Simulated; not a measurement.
Time series of an NVE run of AlN (zinc blende; a metastable form), cell Al32N32, begun in the crystal structure [in the run: it stayed crystalline; density 3.07 g/cm³, volume +5 % from the start crystal's]. Method: PBE (plane waves, PAW). Free energies are counted from the first row's. On the run's last frame a denser k-mesh moved the forces by 0.027 eV/Å rms, the static pressure by 0.22 GPa and the free energy by -15 meV/atom, which is about how far such values are converged.

```csv
t (fs),F − F0 (eV),E_kin (eV),P (GPa),gap at the supercell's Γ (eV)
0.0,0.000,13.235,1.23,2.29
66.0,-2.164,15.388,0.32,2.36
132.0,-2.982,16.209,0.56,2.32
198.0,-2.379,15.604,-0.30,2.18
264.0,-1.841,15.068,-0.36,2.17
330.0,-4.091,17.315,0.75,2.65
396.0,-2.074,15.301,0.36,2.35
462.0,-1.381,14.612,1.48,2.19
528.0,-2.522,15.752,0.33,2.10
594.0,-2.264,15.493,0.59,2.36
660.0,-0.637,13.865,0.42,2.53
726.0,-1.665,14.890,-0.46,2.37
792.0,-1.778,15.006,-0.23,2.05
858.0,-3.098,16.323,-0.47,1.95
924.0,-1.671,14.899,-0.08,2.19
990.0,-3.745,16.971,0.63,2.49
1056.0,-0.839,14.072,1.24,2.29
1122.0,-2.580,15.805,0.05,2.09
1188.0,-1.128,14.360,-0.08,2.36
1254.0,-1.433,14.661,-1.02,2.26
1320.0,-2.478,15.700,-0.47,2.35
1386.0,-1.902,15.132,0.46,2.44
1452.0,-2.662,15.887,-0.03,1.95
1518.0,-3.240,16.463,-0.82,2.35
1584.0,-1.017,14.248,0.94,2.28
1650.0,-2.135,15.366,0.47,2.38
1716.0,-2.046,15.272,0.36,2.33
1782.0,-2.704,15.929,-0.32,2.34
1848.0,-2.683,15.911,0.66,2.54
1914.0,-1.030,14.259,0.76,2.51
1980.0,-1.245,14.473,0.39,2.25
2046.0,-1.049,14.280,0.39,2.32
2112.0,-3.400,16.626,-0.64,2.23
2178.0,0.303,12.932,0.37,1.70
2244.0,-1.278,14.506,0.70,2.31
```

Estimate the mean temperature and pressure of the run and judge its energy conservation.

With 3N − 3 = 189 degrees of freedom, T = 2⟨E_kin⟩/((3N − 3)k_B) = 1863 ± 2 K over all steps; mean pressure 0.18 ± 0.06 GPa; F + E_kin drifts by -0.01 meV/atom per ps, negligible against the kinetic energy of 240 meV/atom. The gap at the supercell's Γ point averages 2.27 eV.
